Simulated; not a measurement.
Unnamed-code run on NiTe2 (P3m1, 3 atoms in the cell): self-consistent single point.

Level of theory: PBEsol, harder PAW files (source: dft) made with PBE (plane waves; the unnamed code).

The change in words: lattice scaled by 0.98; basis.ecutwfc: 30.9 Ry → 30.5 Ry; hamiltonian.pseudopotentials: {kind: paw} (the program's default PAW files) → {kind: paw, source: dft}. Reference geometry:
```yaml
crystal:
  lattice:
    - [3.88675, 0.00000, 0.00000]
    - [-1.94337, 3.36602, 0.00000]
    - [0.00000, 0.00000, 5.38866]
  atoms:
    - { symbol: Ni, position: [0.00000, 0.00000, 0.00928] }
    - { symbol: Te, position: [0.33333, 0.66667, 0.24192] }
    - { symbol: Te, position: [0.66667, 0.33333, 0.75808] }
```

Reference input (self-consistent single point, DFT, PBEsol, plane waves, default PAW files made with PBE): basis.ecutwfc = 30.9 Ry; kpoints.mp_grid.grid = 8 8 5; hamiltonian.xc = pbesol; hamiltonian.pseudopotentials = {kind: paw} (the program's default PAW files); scf.occupations.method = gaussian; scf.occupations.width = 0.0073 Ry. This run's input differs from it in these lines:

Unnamed-code input:
```diff
@@ -3,11 +3,11 @@
   lattice:
-    - [3.886747, 0.000000, 0.000000]
-    - [-1.943374, 3.366021, 0.000000]
-    - [0.000000, 0.000000, 5.388659]
+    - [3.809012, 0.000000, 0.000000]
+    - [-1.904507, 3.298701, 0.000000]
+    - [0.000000, 0.000000, 5.280886]
   atoms:
-    - { symbol: Ni, position_ang: [0.000000, 0.000000, 0.050001] }
-    - { symbol: Te, position_ang: [-0.000002, 2.244015, 1.303624] }
-    - { symbol: Te, position_ang: [1.943375, 1.122006, 4.085035] }
+    - { symbol: Ni, position_ang: [0.000000, 0.000000, 0.049001] }
+    - { symbol: Te, position_ang: [-0.000003, 2.199135, 1.277552] }
+    - { symbol: Te, position_ang: [1.904508, 1.099566, 4.003334] }
 basis:
-  ecutwfc: 30.9 Ry
+  ecutwfc: 30.5 Ry
 kpoints:
@@ -16,3 +16,3 @@
   xc: pbesol
-  pseudopotentials: { kind: paw }
+  pseudopotentials: { kind: paw, source: dft }
 scf:
```

Log, with long lists cut:

```
SCF iter   1: F=—  HF=-19604.811482 eV  |F-HF|=—  |Δ(HF+E_count)|=         —  Δρ=1.18e-1  dr2=1.57e1  ethr=3.10e-3  ⟨swp⟩=6.4  Hψ=4843  notcnv=0
all-band conjugate gradients solve this SCF's bands
preconditioner: auto → Kerker (q_TF=auto, 2.603 Å⁻¹)
SCF iter   2: F=—  HF=-19602.509326 eV  |F-HF|=—  |Δ(HF+E_count)|=    2.30e0  Δρ=5.93e-2  dr2=4.78e0  ethr=3.10e-3  ⟨swp⟩=3.3  Hψ=2544  notcnv=0  defer=31
   [... lines left out ...]
SCF iter   7: F=—  HF=-19601.482925 eV  |F-HF|=—  |Δ(HF+E_count)|=   1.38e-3  Δρ=1.25e-4  dr2=1.11e-5  ethr=3.13e-5  ⟨swp⟩=1.5  Hψ=1225  notcnv=0  defer=30
SCF iter   8: F=—  HF=-19601.482938 eV  |F-HF|=—  |Δ(HF+E_count)|=   1.34e-5  Δρ=5.03e-5  dr2=2.14e-6  ethr=2.22e-8  ⟨swp⟩=3.0  Hψ=2484  notcnv=0  defer=30
SCF iter   9: F=—  HF=-19601.482938 eV  |F-HF|=—  |Δ(HF+E_count)|=   2.84e-7  Δρ=2.23e-5  dr2=3.70e-7  ethr=4.28e-9  ⟨swp⟩=2.8  Hψ=2056  notcnv=0  defer=30
SCF iter  10: F=-19601.482938 eV  HF=-19601.482938 eV  |F-HF|=1.34e-8  |Δ(HF+E_count)|=   5.92e-9  Δρ=5.99e-6  dr2=2.81e-8  ethr=2.00e-10  ⟨swp⟩=10.7  Hψ=6055  notcnv=0
SCF 1 converged in 10 iterations: F = -19601.482938 eV  dr2 = 2.81e-8
Free energy (F): -19601.482938 eV
Internal energy: -19601.467712 eV  (E = F + TS)
E sigma→0 (E₀):  -19601.475325 eV
Entropy (-TS):   -0.015226 eV (-5.075 meV/atom)
Fermi energy:    13.396401 eV
--- Forces (eV/Å), atoms counted from 1 ---
  atom   1  Ni    -0.00000000    -0.00000000    -0.36963707
  atom   2  Te    -0.00000000    -0.00000000     0.38540747
  atom   3  Te     0.00000000     0.00000000    -0.01577519
--- Stress (GPa, compression-positive) ---
       -0.890918       0.000000      -0.000000
        0.000000      -0.890918       0.000000
       -0.000000       0.000000      -0.785306
  P = ⅓ Tr σ = -0.8557 GPa (-8.557 kbar)
  The stress holds the Pulay correction. Without it, at fixed plane waves, as pw.x and ABINIT print it: P = -159.5933 GPa
```

The run converged in 10 iterations. Against the reference run the pressure goes from -3.83 to -0.86 GPa and the largest force goes from 0.353 to 0.385 eV/Å.

The starting cell comes from a database of computed structures (which also holds hypothetical and non-ambient phases and stackings), without a prior relaxation at this level. Its lattice was rescaled by up to half a per cent. One atom was moved a little off its site on purpose. For this run, on top of that: lattice scaled by 0.98. Spin polarisation is off, so a magnetic state, if there is one, cannot be reached. The unnamed code's pressure includes its estimate of the finite-basis (Pulay) stress. Without the estimate this run gives -159.59 GPa. The cutoff lies below the one recommended for these files, and the basis is far from converged: the Pulay correction dwarfs the pressure that is left. So neither this pressure nor its change from the reference run measures the effect of the compression, and the forces need a check at a higher cutoff too.
